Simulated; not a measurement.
## CsPbBr3: response to strain

Take CsPbBr$_{3}$ in the cubic perovskite structure (space group Pm-3m, No. 221) as the base.

```
CsPbBr3
1.0
    6.00278     0.00000     0.00000
    0.00000     6.00278     0.00000
    0.00000     0.00000     6.00278
Cs Pb Br
1 1 3
Direct
  0.00000   0.00000   0.00000
  0.50000   0.50000   0.50000
  0.50000   0.00000   0.50000
  0.00000   0.50000   0.50000
  0.50000   0.50000   0.00000
```

Cartesian axes are those of the cell as printed.

Strains are applied to the cell and any free atomic positions relax; under biaxial strain the out-of-plane vector relaxes too.

All numbers come from PBE (plane waves to 420 eV, PAW, scalar-relativistic without spin-orbit coupling).

Notes on the quantities. in-plane stress: mean in-plane stress (compression positive).

| variant | ratio −ε⊥/ε∥ | electron mass | in-plane stress |
|---|---|---|---|
| biaxial strain +0.50 %, plane normal [111], relaxed out of plane | – | 0.17 mₑ out of plane, 0.27 mₑ in plane (at R) | -0.1 GPa |
| biaxial strain +1.00 %, plane normal [111], relaxed out of plane | 1.28 | 0.18 mₑ out of plane, 0.27 mₑ in plane (at R) | -0.2 GPa |
| biaxial strain +1.50 %, plane normal [111], relaxed out of plane | 1.27 | 0.18 mₑ out of plane, 0.27 mₑ in plane (at R) | -0.3 GPa |
| biaxial strain +2.00 %, plane normal [111], relaxed out of plane | 1.27 | 0.19 mₑ out of plane, 0.27 mₑ in plane (at R) | -0.4 GPa |
| biaxial strain +2.50 %, plane normal [111], relaxed out of plane | 1.24 | 0.19 mₑ out of plane, 0.27 mₑ in plane (at R) | -0.5 GPa |

Spin-orbit coupling, missing from the scalar runs, can matter with Pb. The levels and masses belong to the bands next to the band gap. Masses are band curvatures over ±0.01 Å⁻¹ around the edge. Whether these cells are dynamically stable was not tested. Many cubic perovskites are stable only at high temperature; tilts and polar distortions were not tested. This is not the structure that CsPbBr3 has at room temperature and ambient pressure.

The program is a quantum-chemistry and plane-wave code.
